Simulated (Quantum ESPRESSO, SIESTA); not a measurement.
One structure in several programs: a (001) slab of Ta2N (cut from a parent of space group no. 164; 9 atoms in the cell)

Self-consistent single point.

```
Ta2N
1.0
    3.10788     0.00000     0.00000
   -1.55394     2.69150     0.00000
    0.00000     0.00000    22.22050
Ta N
6 3
Direct
  0.66667   0.33333   0.22502
  0.33333   0.66667   0.33666
  0.66667   0.33333   0.44417
  0.33333   0.66667   0.55582
  0.66667   0.33333   0.66334
  0.33333   0.66667   0.77498
  0.00000   0.00000   0.28084
  0.00000   0.00000   0.50000
  0.00000   0.00000   0.71916
```

Shared settings, as Quantum ESPRESSO writes them: occupations = smearing; smearing = gaussian; degauss = 0.0073499 Ry; K_POINTS = automatic 8 8 1 0 0 0. Potentials and cutoffs stand in the table.

| code | model | largest force (eV/Å) | cutoff |
|---|---|---|---|
| Quantum ESPRESSO | PBE+U, PseudoDojo standard norm-conserving (PBE) pseudopotentials | 0.828 | 85 Ry |
| SIESTA | GGA PBE+U, numerical atomic orbitals DZP, PseudoDojo PBE standard norm-conserving potentials (rewritten from UPF to PSML) | 1.521 | grid 400 Ry |

Size of the force on each atom (eV/Å): Sizes of forces hide their directions.

```tsv
code	Ta1	Ta2	Ta3	Ta4	Ta5	Ta6	N7	N8	N9
Quantum ESPRESSO	0.347	0.004	0.828	0.828	0.004	0.347	0.094	0.000	0.094
SIESTA	1.017	1.100	1.520	1.521	1.100	1.017	0.252	0.000	0.252
```

Hubbard term: ortho-atomic; U Ta-5d 7 eV.

On Quantum ESPRESSO's run: spin-orbit coupling is off. Spin polarisation is off; with an odd number of electrons in the cell that forces a metal, and a magnetic state may lie lower. The U value is a test value, and with U on an open shell several self-consistent states can exist.

The spread over the programs that give each value: largest force within 0.693 eV/Å.

SIESTA uses small atom-centred bases, whose incompleteness enters pressures, forces and empty levels differently from a plane-wave cutoff. The same U acts on different projectors in each program, which moves gaps, moments and pressures.

The starting cell comes from a database of computed structures (which also holds hypothetical and non-ambient phases and stackings), without a prior relaxation at this level. The slab is cut from that crystal, and its faces are unrelaxed. Its lattice was rescaled in the plane by a random factor within 2.5 % of one.

Left out of this page: unnamed code (on a method kept out of this collection).
